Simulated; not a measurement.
# ZnSe (model structure, started from the BeO type, P4₂/mnm, No. 136, 8 atoms in the cell)

Method: HSE06 (plane waves, PAW).

Settings: plane-wave cutoff 460 eV, 4×4×6 k mesh (along the axes of the cell as run), Fermi–Dirac smearing 0.01 eV, scalar-relativistic PAW data made under PBE.

Cell (relaxed with PBEsol):

```cif
data_Se4Zn4
_chemical_formula_sum 'Zn4 Se4'
_space_group_name_H-M_alt 'P42/mnm'
_space_group_IT_number 136
_space_group_name_Hall '-P 4n 2n'
_cell_length_a 6.86017
_cell_length_b 6.86017
_cell_length_c 4.00145
_cell_angle_alpha 90.000
_cell_angle_beta 90.000
_cell_angle_gamma 90.000
loop_
_atom_site_label
_atom_site_type_symbol
_atom_site_symmetry_multiplicity
_atom_site_Wyckoff_symbol
_atom_site_fract_x
_atom_site_fract_y
_atom_site_fract_z
_atom_site_occupancy
Zn1 Zn 4 g 0.17408 0.17408 0.50000 1
Se1 Se 4 f 0.31384 0.31384 0.00000 1
```

| Quantity | Value |
|---|---|
| band gap | 2.63 eV (on the SCF k mesh) (direct) |

Note: the relaxation could raise the start's symmetry but not lower it, so the cell can be a saddle point; cell and atoms aren't relaxed at this level (pressure 2.2 GPa).

Spin–orbit coupling is not included.

Computed values are for the static lattice.

It cost about 4 core-minutes (a rough figure) of CPU time.

A model structure was made by putting elements into a prototype or built by hand; it is no filed structure, need not be a known phase, and can be a saddle point held by its symmetry.

The program is a first-principles code.
